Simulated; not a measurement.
We look at the reaction energy. Reaction: Ag(BN)8 (Cm) + Ag (fcc) → 2 Ag(BN)4 (Amm2). A negative value means that the right-hand side lies lower.

Ag(BN)4 (Amm2), 18 atoms in the cell; this is a structure built by hand that this text hasn't matched to a measured one; metallic (partly filled levels) with PBE, k-point mesh 8×8×4 on the run's own vectors.
```
CELL_PARAMETERS angstrom
      0.00000     2.50591     4.34039
      0.00000     2.50591    -4.34039
    -11.68284     0.00000     0.00000
ATOMIC_POSITIONS crystal
  B  0.95120 0.04880 0.00000
  N  0.61797 0.88223 0.00000
  N  0.10426 0.89574 0.50000
  B  0.77187 0.73106 0.50000
  B  0.45022 0.54978 0.00000
  N  0.11777 0.38203 0.00000
  N  0.60421 0.39579 0.50000
  B  0.26894 0.22813 0.50000
  B  0.45024 0.04683 0.00000
  N  0.11784 0.88216 0.00000
  N  0.60420 0.89577 0.50000
  B  0.27091 0.72909 0.50000
  B  0.95317 0.54976 0.00000
  N  0.61792 0.38208 0.00000
  N  0.10423 0.39580 0.50000
  B  0.77184 0.22816 0.50000
  Ag 0.60435 0.39565 0.24980
  Ag 0.60435 0.39565 0.75020
```

Ag(BN)8 (Cm), 17 atoms in the cell; this is a structure built by hand that this text hasn't matched to a measured one; metallic (partly filled levels) with PBE, k-point mesh 8×8×4 on the run's own vectors.
```xyz
17
Lattice="4.3393 -2.5053 -0.0001 -4.3393 -2.5053 0.0001 0.0002 0.0000 -9.2895" Properties=species:S:1:pos:R:3 pbc="T T T"
B     -4.3375    -2.5053     0.2779
N     -0.7225    -3.7571     0.2833
N     -4.3381    -2.5053    -5.6961
B     -0.7220    -3.7566    -5.6908
B      0.0000    -2.5053     0.2833
N     -0.7225    -1.2534     0.2833
N      0.0003    -2.5053    -5.6947
B     -0.7220    -1.2539    -5.6908
B     -2.1701    -3.7564     0.2776
N     -2.8927    -2.5053     0.2818
N      2.1695    -1.2517    -5.6968
B     -2.8927    -2.5053    -5.6963
B     -2.1701    -1.2541     0.2776
N      1.4455    -2.5053     0.2837
N      2.1695    -3.7588    -5.6968
B      1.4451    -2.5053    -5.6905
Ag     2.8275    -2.5053    -2.7064
```

Ag (fcc, Fm-3m), 1 atom in the cell, k-point mesh 26×26×26 on the run's own vectors. Conventional cell: a = b = c = 4.073 Å, α = β = γ = 90.00°.

Computed with an electronic-structure code (plane waves, PAW), the program's default PAW set, cutoff 420 eV, 500 eV for r2SCAN. The structures are at rest with PBE+D3(BJ); other levels are single points on them. No starting magnetic moments were set, so a spin-polarised state of the well-separated Ag atoms between the BN layers wasn't looked for; one that lies lower would shift the reaction energy. Neutral cells; Fermi-Dirac smearing of at most 0.10 eV in the solids, energies taken to zero width. The lattices are those relaxed with PBE+D3(BJ), so at other levels the solids can be strained, which adds to the spread. Larger cells are relaxed on a coarser mesh till forces fall under 0.03 eV/Å, which some starts already meet. A dispersion term (D3(BJ), or D4 for r2SCAN) was computed beside these levels and is taken off wherever the name lacks it. Static lattices, no vibrational contributions. The structures are the rest points that the relaxations reached, not proven lowest.

**Question.** What is the computed value (r2SCAN+D4)?

**Answer.** 2.58 eV, for Ag(BN)8 (Cm) + Ag (fcc) → 2 Ag(BN)4 (Amm2).

**Question.** How does the value move with the functional?

**Answer.** 
```json
[
 {"Functional": "PBE+D3(BJ)", "value (eV)": "2.55", "less r2SCAN+D4": "-0.03"},
 {"Functional": "r2SCAN", "value (eV)": "2.44", "less r2SCAN+D4": "-0.14"}
]
```

The levels shown span 0.14 eV, from r2SCAN (2.44) to r2SCAN+D4 (2.58).

The program is a first-principles code.
